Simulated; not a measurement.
System: Ga vacancy in beta Ga2O3 (charge state -3). All values below come from PBE, PAW (plane waves to 420 eV).

Cell of 120 host sites held at the relaxed PBE lattice; a 2×2×2 k-point mesh shifted by half a step; Fermi-Dirac width 0.01 eV, spin-restricted; finite-size errors left in. Energies are static. The charge state is imposed; whether it is stable for some Fermi level was not computed. Forms of the defect that were not tried may lie lower. The start lies 0.40 eV above the lowest site run (PBE).

Image 5 of the converged band (one Ga atom jumps into the vacancy from a nearby Ga site), 0.51 eV above the start, with the true forces in eV/Å:

```xyz
119
Lattice="12.455 0.000 0.000 0.000 9.250 0.000 -2.783 0.000 11.420" Properties=species:S:1:pos:R:3:forces:R:3 pbc="T T T"
Ga    -1.375    -0.002    10.280    0.0105    0.0109   -0.0103
Ga     0.149     0.495     4.612   -0.7140   -1.2746   -0.2908
Ga    -1.386     3.085    10.252   -0.0040   -0.0074   -0.0129
Ga    -0.112     6.205     4.466    0.0815    0.0245    0.0314
Ga    -1.348     6.163    10.250   -0.0153   -0.0039    0.0033
Ga     4.865     1.538     1.189   -0.0185    0.0008    0.0013
Ga     3.381     1.543     6.896    0.0167    0.0090   -0.0224
Ga     4.821     4.637     1.166    0.0087    0.0086    0.0100
Ga     3.433     4.615     6.887   -0.0145    0.0020    0.0118
Ga     4.820     7.706     1.163    0.0064    0.0056    0.0088
Ga     3.443     7.709     6.874   -0.0061    0.0034    0.0058
Ga     1.569     1.593     1.836   -0.0005    0.0407    0.0131
Ga     0.126     1.576     7.550    0.0535    0.0587   -0.1247
Ga     1.532     4.576     1.861    0.0267   -0.0006   -0.0169
Ga     0.186     4.525     7.233    0.0012    0.0351    0.0407
Ga     1.525     7.693     1.825    0.0259    0.0187   -0.0129
Ga     0.144     7.695     7.437   -0.0169   -0.0203    0.1275
Ga     3.325     0.005     3.897    0.0196    0.0331    0.0390
Ga     1.894     0.000     9.626    0.0051    0.0063   -0.0057
Ga     3.208     3.079     3.932   -0.0678   -0.0216    0.0677
Ga     1.870     3.077     9.628   -0.0127    0.0062   -0.0020
Ga     3.295     6.164     3.910    0.0196    0.0029   -0.0119
Ga     1.861     6.155     9.572    0.0273   -0.0025    0.0162
O      1.889    -0.007     0.653   -0.0142    0.0169   -0.0091
O      0.528     0.050     6.376   -0.0178   -0.0872   -0.0020
O      1.940     3.088     0.579    0.0059   -0.0002   -0.0261
O      0.578     2.951     6.388    0.0395    0.1555    0.0808
O      1.884     6.152     0.633   -0.0048    0.0045   -0.0005
O      0.496     6.175     6.276   -0.0170    0.0433    0.0239
O      2.925     1.514     5.104    0.2009   -0.0002   -0.0206
O      1.588     1.530    10.829    0.0110   -0.0016   -0.0051
O      2.998     4.639     5.093    0.0006    0.0215    0.0093
O      1.575     4.632    10.789    0.0036    0.0066    0.0141
O      3.000     7.711     5.079   -0.0068    0.0066    0.0025
O      1.572     7.702    10.787    0.0010    0.0044    0.0031
O      1.417     0.076     3.254   -0.0207   -0.1175   -0.0528
O     -0.020     0.005     8.958    0.0022   -0.0014   -0.0243
O      1.487     3.072     3.105    0.0182    0.0655   -0.0641
O     -0.013     3.049     8.993    0.0052   -0.0050    0.0304
O      1.378     6.199     3.223   -0.0025    0.0267    0.0038
O     -0.016     6.209     8.922   -0.0031    0.0157    0.0074
O      3.548     1.496     2.504   -0.0372   -0.0354   -0.0132
O      2.113     1.514     8.284   -0.0017   -0.0173   -0.0261
O      3.507     4.692     2.492    0.0144    0.0413    0.0035
O      2.060     4.634     8.182    0.0299    0.0440    0.0531
O      3.469     7.717     2.484    0.0134    0.0096    0.0011
O      2.064     7.711     8.169    0.0186   -0.0035    0.0210
O      5.842    -0.021     1.462    0.0086    0.0122   -0.0020
O      4.422     0.010     7.186    0.0050   -0.0087    0.0155
O      5.836     3.101     1.461    0.0022   -0.0038    0.0020
O      4.423     3.067     7.187    0.0070    0.0178    0.0199
O      5.831     6.175     1.450    0.0159    0.0096    0.0003
O      4.432     6.163     7.192    0.0029    0.0021   -0.0023
O     -1.084     1.642     4.099   -0.0362    0.0415    0.0837
O     -2.382     1.531     9.946   -0.0155   -0.0005   -0.0029
O     -1.075     4.711     4.227   -0.0094    0.1167   -0.0255
O     -2.377     4.634     9.942   -0.0070    0.0046   -0.0039
O     -0.973     7.852     4.280    0.1726    0.2289    0.0572
O     -2.376     7.704     9.969   -0.0044    0.0064    0.0033
Ga     6.254     1.549     4.540   -0.0264    0.0104    0.0037
Ga     4.823     1.538    10.245    0.0004    0.0036    0.0036
Ga     6.236     4.612     4.530   -0.0092   -0.0007   -0.0034
Ga     4.826     4.628    10.247    0.0040   -0.0005    0.0036
Ga     6.276     7.704     4.541    0.0146   -0.0012    0.0042
Ga     4.832     7.692    10.247    0.0070    0.0067    0.0011
Ga    11.064     0.003     1.220   -0.0130   -0.0036   -0.0465
Ga     9.635    -0.016     6.862   -0.0147    0.0079    0.0252
Ga    11.075     3.073     1.258    0.0038    0.0013   -0.0060
Ga     9.669     3.072     6.839    0.0193    0.0000    0.0034
Ga    11.042     6.157     1.188    0.0125   -0.0030   -0.0123
Ga     9.661     6.151     6.862   -0.0150    0.0043    0.0133
Ga     7.778    -0.011     1.802   -0.0059   -0.0014   -0.0074
Ga     6.365    -0.002     7.518   -0.0123    0.0027   -0.0020
Ga     7.778     3.091     1.801   -0.0034    0.0076   -0.0054
Ga     6.377     3.077     7.513   -0.0016    0.0051   -0.0044
Ga     7.772     6.172     1.813    0.0040    0.0147    0.0046
Ga     6.379     6.160     7.513   -0.0111    0.0015   -0.0012
Ga     9.559     1.546     3.953   -0.0541    0.0491   -0.0097
Ga     8.138     1.542     9.667   -0.0055    0.0052   -0.0123
Ga     9.578     4.621     3.958   -0.0107    0.0194   -0.0085
Ga     8.143     4.611     9.648   -0.0041   -0.0008   -0.0029
Ga     9.601     7.727     3.944    0.0118    0.0491   -0.0260
Ga     8.141     7.707     9.643   -0.0048   -0.0022   -0.0100
O      8.078     1.539     0.613    0.0160    0.0044    0.0069
O      6.705     1.537     6.351    0.0054    0.0025   -0.0017
O      8.092     4.635     0.611    0.0148    0.0114    0.0089
O      6.684     4.618     6.343    0.0172    0.0096   -0.0040
O      8.096     7.699     0.607    0.0130    0.0062    0.0015
O      6.690     7.707     6.355    0.0160   -0.0004    0.0036
O      9.059    -0.007     5.103    0.0283   -0.0111   -0.0004
O      7.792    -0.011    10.822   -0.0115    0.0016   -0.0160
O      9.041     3.086     5.101    0.0036    0.0295    0.0022
O      7.803     3.082    10.835   -0.0010    0.0000    0.0031
O      9.061     6.203     5.110    0.0768    0.0712   -0.0265
O      7.784     6.164    10.800   -0.0023    0.0011   -0.0002
O      7.598     1.540     3.214    0.0162    0.0055    0.0123
O      6.212     1.538     8.953    0.0002    0.0036    0.0024
O      7.600     4.631     3.219    0.0161    0.0215    0.0059
O      6.209     4.618     8.946    0.0055   -0.0003    0.0034
O      7.605     7.709     3.212    0.0064    0.0092   -0.0035
O      6.208     7.699     8.945    0.0041    0.0009    0.0017
O      9.650    -0.016     2.455    0.0178   -0.0293   -0.0014
O      8.280    -0.017     8.210   -0.0095    0.0032    0.0040
O      9.638     3.093     2.459    0.0100    0.0230    0.0044
O      8.293     3.083     8.202    0.0038   -0.0022   -0.0029
O      9.656     6.202     2.454    0.0372    0.0625    0.0304
O      8.293     6.159     8.198   -0.0072    0.0033    0.0020
O     12.087     1.532     1.377   -0.0115   -0.0057    0.0352
O     10.614     1.519     7.189    0.0118   -0.0063   -0.0159
O     12.060     4.629     1.420    0.0005    0.0029   -0.0068
O     10.656     4.611     7.178   -0.0204    0.0218    0.0019
O     12.052     7.698     1.456   -0.0096    0.0036    0.0269
O     10.645     7.703     7.182   -0.0166    0.0029   -0.0080
O      5.267    -0.005     4.272    0.0314   -0.0091   -0.0166
O      3.850    -0.015     9.950    0.0066    0.0029    0.0102
O      5.221     3.073     4.266    0.0057    0.0166   -0.0216
O      3.838     3.086     9.949   -0.0019   -0.0007    0.0117
O      5.262     6.172     4.252    0.0086    0.0110    0.0045
O      3.828     6.163     9.929    0.0202    0.0032    0.0156
```
